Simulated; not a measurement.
**Pressure series in hypothetical P4_2/mnm AlN**

Consider AlN (space group P4_2/mnm, No. 136; a hypothetical phase, not in the database extracts checked).

```cif
data_Al4N4
_chemical_formula_sum 'Al4 N4'
_space_group_name_H-M_alt 'P 1'
_space_group_IT_number 1
_cell_length_a 5.29426
_cell_length_b 5.29426
_cell_length_c 3.10896
_cell_angle_alpha 90.000
_cell_angle_beta 90.000
_cell_angle_gamma 90.000
loop_
_space_group_symop_operation_xyz
  'x, y, z'
loop_
_atom_site_label
_atom_site_type_symbol
_atom_site_fract_x
_atom_site_fract_y
_atom_site_fract_z
_atom_site_occupancy
Al1 Al 0.32285 0.67715 0.00000 1
Al2 Al 0.67715 0.32285 0.00000 1
Al3 Al 0.82285 0.82285 0.50000 1
Al4 Al 0.17715 0.17715 0.50000 1
N1 N 0.31530 0.31530 0.00000 1
N2 N 0.68470 0.68470 0.00000 1
N3 N 0.18470 0.81530 0.50000 1
N4 N 0.81530 0.18470 0.50000 1
```

Cell and atoms are relaxed at each pressure.

The values are results of PBEsol, PAW, 420 eV (no spin-orbit coupling), not measurements.

```json
[
 {"variant": "base", "band gap": "3.75 eV", "volume per atom": "10.89 Å³"},
 {"variant": "pressure −2 GPa", "band gap": "3.68 eV", "volume per atom": "11.01 Å³"},
 {"variant": "pressure −1 GPa", "band gap": "3.71 eV", "volume per atom": "10.95 Å³"},
 {"variant": "pressure 0.3 GPa", "band gap": "3.76 eV", "volume per atom": "10.88 Å³"},
 {"variant": "pressure 0.7 GPa", "band gap": "3.77 eV", "volume per atom": "10.85 Å³"},
 {"variant": "pressure 1.5 GPa", "band gap": "3.80 eV", "volume per atom": "10.81 Å³"},
 {"variant": "pressure 3 GPa", "band gap": "3.85 eV", "volume per atom": "10.72 Å³"},
 {"variant": "pressure 5 GPa", "band gap": "3.91 eV", "volume per atom": "10.62 Å³"},
 {"variant": "pressure 7.5 GPa", "band gap": "___", "volume per atom": "___"},
 {"variant": "pressure 10 GPa", "band gap": "4.05 eV", "volume per atom": "10.37 Å³"}
]
```

Q: Some entries are withheld; estimate them.

A: 
- pressure 7.5 GPa, band gap: 3.98 eV
- pressure 7.5 GPa, volume per atom: 10.49 Å³

Load acts through the strain it causes; cell and atoms are relaxed under it. Stability against distortions was not tested. Competing high-pressure phases were not computed.
